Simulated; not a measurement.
Take CdS in the zinc blende structure (space group F-43m, No. 216; a = 5.8242 Å) as the base. Axes: x, y, z lie along the cube axes.

Calculations: PBEsol/PAW, no spin-orbit coupling.

Modification: a pure shear with ε_xy = ε_yx = 0.0114; the atoms relax in the strained cell.

### Question
Predict the stress tensor and what it implies for the stiffness.

### Answer
Stress of the strained cell less that of the base (GPa, compression positive):
```
  -0.01   -0.60    0.00
  -0.60   -0.01    0.00
   0.00    0.00   -0.01
```

Then −Δσ/γ with γ = 2ε = 0.0228 gives relaxed-ion elastic constants: C66 ≈ 26 GPa.

No phonon test of stability was made.
